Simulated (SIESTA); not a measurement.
## SIESTA run on MnAs (P6_3/mmc, 4 atoms in the cell): self-consistent single point

Computed with GGA PBE, numerical atomic orbitals DZP, PseudoDojo PBE standard norm-conserving potentials (rewritten from UPF to PSML) (SIESTA).

The input file:

```
# files in the folder: Mn.psml As.psml (PseudoDojo PBE standard)
SystemName  MnAs
SystemLabel mnas

NumberOfAtoms                4
NumberOfSpecies              2
%block ChemicalSpeciesLabel
  1 25 Mn
  2 33 As
%endblock ChemicalSpeciesLabel
LatticeConstant              1.0 Ang
%block LatticeVectors
     3.707382000    0.000000000    0.000000000
    -1.853691000    3.210687000    0.000000000
     0.000000000    0.000000000    5.655066000
%endblock LatticeVectors
AtomicCoordinatesFormat      Bohr
%block AtomicCoordinatesAndAtomicSpecies
     0.000000000    0.000000000    0.000000000  1
     0.000000000    0.000000000    5.343262978  1
     3.502971813    2.022437678    8.014894468  2
    -0.000003503    4.044881424    2.671631489  2
%endblock AtomicCoordinatesAndAtomicSpecies

XC.functional                GGA
XC.authors                   PBE
PAO.BasisSize                DZP
PAO.EnergyShift              0.01 Ry
MeshCutoff                   350 Ry
%block kgrid.MonkhorstPack
    7   0   0  0.0
    0   7   0  0.0
    0   0   4  0.0
%endblock kgrid.MonkhorstPack
OccupationFunction           FD
ElectronicTemperature        0.1 eV
Spin                         polarized
%block DM.InitSpin
  1 +4.00
  2 +4.00
  3 +0.00
  4 +0.00
%endblock DM.InitSpin

MaxSCFIterations             150
SCF.Mixer.Method             Broyden
SCF.Mixer.Weight             0.1
SCF.Mixer.History            8
SCF.DM.Tolerance             1.0E-04
Diag.ParallelOverK           true
WriteForces                  true
Charge.Mulliken              end
```

Output, abridged:

```
reinit: Reading from file input.fdf

reinit: System Name: MnAs
reinit: System Label: mnas

NOTE on units for spin output:
{S} is the spin magnetic moment, in units of the Bohr magneton,
assuming a g-factor for the electron spin of exactly 2.
The spin magnetic moment is then numerically equal to the charge inbalance,
in units of electrons, between the spin-up and -down channels.

coor:   Atomic-coordinates input format  =     Cartesian coordinates
coor:                                            (in Bohr units)

siesta: Atomic coordinates (Bohr) and species
siesta:      0.00000   0.00000   0.00000  1        1
siesta:      0.00000   0.00000   5.34326  1        2
siesta:      3.50297   2.02244   8.01489  2        3
siesta:     -0.00000   4.04488   2.67163  2        4

siesta: System type = bulk

initatomlists: Number of atoms, orbitals, and projectors:      4    74    72

siesta: ******************** Simulation parameters ****************************
redata: Spin configuration                          = collinear
redata: Time-Reversal Symmetry                      = T
redata: Number of Atomic Species                    =        2
redata: Mesh Cutoff                                 =   350.0000 Ry
redata: Net charge of the system                    =     0.0000 |e|
redata: Min. number of SCF Iter                     =        0
redata: Max. number of SCF Iter                     =      150
redata: SCF convergence failure will abort job
redata: SCF mix quantity                            = Hamiltonian
redata: Mix DM or H after convergence               =   F
redata: Recompute H after scf cycle                 =   F
redata: Mix DM in first SCF step                    =   T
redata: No kicks to SCF
redata: DM Mixing Weight for Kicks                  =     0.5000
redata: Require Harris convergence for SCF          =   F
redata: Harris energy tolerance for SCF             =     0.000100 eV
   [... lines left out ...]
diag: Used triangular part                          = Lower
diag: Absolute tolerance                            =  0.100E-15
diag: Orthogonalization factor                      =  0.100E-05
diag: Memory factor                                 =  1.0000

superc: Internal auxiliary supercell:     5 x     5 x     3  =      75
superc: Number of atoms, orbitals, and projectors:    300   5550   5400

                        Single-point calculation

superc: Internal auxiliary supercell:     5 x     5 x     3  =      75
superc: Number of atoms, orbitals, and projectors:    300   5550   5400

outcell: Unit cell vectors (Ang):
        3.707382    0.000000    0.000000
       -1.853691    3.210687    0.000000
        0.000000    0.000000    5.655066

outcell: Cell vector modules (Ang)   :    3.707382    3.707382    5.655066
outcell: Cell angles (23,13,12) (deg):     90.0000     90.0000    120.0000
outcell: Cell volume (Ang**3)        :     67.3136
new_DM -- step:     1
Initializing Density Matrix...

Attempting to read DM from file... Failed...
DM filled with atomic data (user-defined):

InitMesh: MESH = 40 x 40 x 64 = 102400
InitMesh: Mesh cutoff (required, used) =   350.000   353.986 Ry

stepf: Fermi-Dirac step function
        iscf     Eharris(eV)        E_KS(eV)     FreeEng(eV)     dDmax    Ef(eV) dHmax(eV)
   scf:    1   -11647.714097   -11681.021136   -11681.105085  0.889350 -1.575175 18.887479
     spin moment: {S} , |S| = {        0.0        0.0    6.72905 }     6.72905
   scf:    2   -11701.002902   -11692.488137   -11692.563073  0.116497 -2.395571 10.041610
     spin moment: {S} , |S| = {        0.0        0.0    6.79639 }     6.79639
   scf:    3   -11696.821161   -11696.625095   -11696.695145  0.110539 -3.261441  2.083315
     spin moment: {S} , |S| = {        0.0        0.0    6.55562 }     6.55562
   scf:    4   -11695.586080   -11696.366891   -11696.435851  0.033909 -3.072226  3.006901
     spin moment: {S} , |S| = {        0.0        0.0    6.65669 }     6.65669
   scf:    5   -11696.737898   -11696.747575   -11696.819413  0.037531 -3.381670  0.399610
     spin moment: {S} , |S| = {        0.0        0.0    6.53161 }     6.53161
   scf:    6   -11696.758846   -11696.755049   -11696.826732  0.004208 -3.351487  0.093413
   [... lines left out ...]
   scf:    9   -11696.756156   -11696.755986   -11696.828572  0.000929 -3.347320  0.056531
     spin moment: {S} , |S| = {        0.0        0.0    6.45471 }     6.45471
   scf:   10   -11696.755900   -11696.755942   -11696.828681  0.000749 -3.347977  0.039454
     spin moment: {S} , |S| = {        0.0        0.0    6.44917 }     6.44917
   scf:   11   -11696.755895   -11696.755940   -11696.828764  0.000489 -3.346387  0.005240
     spin moment: {S} , |S| = {        0.0        0.0    6.44578 }     6.44578
   scf:   12   -11696.755915   -11696.755928   -11696.828766  0.000068 -3.346299  0.001862
     spin moment: {S} , |S| = {        0.0        0.0    6.44526 }     6.44526
   scf:   13   -11696.755914   -11696.755921   -11696.828766  0.000028 -3.346412  0.001458
     spin moment: {S} , |S| = {        0.0        0.0    6.44501 }     6.44501
   scf:   14   -11696.755909   -11696.755915   -11696.828767  0.000027 -3.346484  0.000963
     spin moment: {S} , |S| = {        0.0        0.0    6.44480 }     6.44480
SCF Convergence by DM+H criterion
max |DM_out - DM_in|         :     0.0000273265
max |H_out - H_in|      (eV) :     0.0009630641
SCF cycle converged after 14 iterations

Using DM_out to compute the final energy and forces

siesta: E_KS(eV) =           -11696.7559

siesta: E_KS - E_eggbox =    -11696.7559

siesta: Atomic forces (eV/Ang):
     1   -0.000000    0.000000   -0.000000
     2    0.000000    0.000000    0.000000
     3    0.000246   -0.000142   -0.000000
     4   -0.000246    0.000142    0.000000
   Tot   -0.000000   -0.000000    0.000000
   Max    0.000246
   Res    0.000116    sqrt( Sum f_i^2 / 3N )
   Max    0.000246    constrained

Stress tensor Voigt[x,y,z,yz,xz,xy] (kbar):        8.83        9.36       13.13       -0.00       -0.00        0.46
(Free)E + p*V (eV/cell)   -11697.2675
Target enthalpy (eV/cell)   -11696.8288

siesta: Program's energy decomposition (eV):
siesta: Ebs     =     -1916.504676
siesta: Eions   =     13994.132333
siesta: Ena     =       977.032678
siesta: Ekin    =      6801.190985
siesta: Enl     =     -3253.580501
siesta: Eso     =         0.000000
siesta: Edftu   =         0.000000
siesta: DEna    =        64.239900
siesta: DUscf   =         1.423904
siesta: DUext   =         0.000000
siesta: Ex      =     -2174.260640
siesta: Ec      =      -118.669908
siesta: Exc     =     -2292.930547
siesta: Eharris =    -11696.755909
siesta: Etot    =    -11696.755915
siesta: FreeEng =    -11696.828767

siesta: Stress tensor (static) (eV/Ang**3):
siesta:     0.005513    0.000287   -0.000000
siesta:     0.000287    0.005844   -0.000000
siesta:    -0.000000   -0.000000    0.008195

siesta: Cell volume =         67.313626 Ang**3

siesta: Pressure (static):
siesta:                Solid            Molecule  Units
siesta:          -0.00007098         -0.00007101  Ry/Bohr**3
siesta:          -0.00651725         -0.00652026  eV/Ang**3
siesta:         -10.44178662        -10.44661451  kBar

mulliken: Atomic and Orbital Populations:

   [... lines left out ...]
mulliken: Spin DOWN

Species: Mn
Atom  Qatom  Qorb
               3s      4s      4s      3py     3pz     3px     4py     4pz
               4px     3dxy    3dyz    3dz2    3dxz    3dx2-y2 3dxy    3dyz
               3dz2    3dxz    3dx2-y2
   1  5.412   0.949   0.080  -0.002   0.992   0.994   0.992   0.134   0.148
              0.134   0.167   0.232   0.312   0.232   0.167  -0.013  -0.030

             -0.036  -0.030  -0.013
   2  5.412   0.949   0.080  -0.002   0.992   0.994   0.992   0.134   0.148
              0.134   0.167   0.232   0.312   0.232   0.167  -0.013  -0.030

             -0.036  -0.030  -0.013

Species: As
Atom  Qatom  Qorb
               4s      4s      4py     4pz     4px     4py     4pz     4px
               3dxy    3dyz    3dz2    3dxz    3dx2-y2 4dxy    4dyz    4dz2
               4dxz    4dx2-y2
   3  7.977   0.727   0.076   0.581   0.613   0.581   0.043   0.017   0.043
              1.003   1.005   1.002   1.005   1.003   0.059   0.057   0.044

              0.057   0.059
   4  7.977   0.727   0.076   0.581   0.613   0.581   0.043   0.017   0.043
              1.003   1.005   1.002   1.005   1.003   0.059   0.057   0.044

              0.057   0.059

mulliken: Qtot =       26.778

Mulliken Atomic Populations:
Atom #   charge [q] valence [e]      Sz [e]  Species
     1     0.652463   14.347537    3.523628  Mn
     2     0.652463   14.347537    3.523628  Mn
     3    -0.652463   15.652463   -0.301229  As
     4    -0.652463   15.652463   -0.301229  As
 Total     0.000000                6.444799
```

The run converged in 14 iterations.

The starting cell comes from a database of computed structures (which also holds hypothetical and non-ambient phases and stackings), without a prior relaxation at this level. Its lattice was rescaled by a random factor within 2.5 % of one. The magnetic order is the one reached from the typed start; others were not searched systematically. Values carry the incompleteness of an atom-centred basis.

Cost on one core of a shared machine: roughly 50 s.
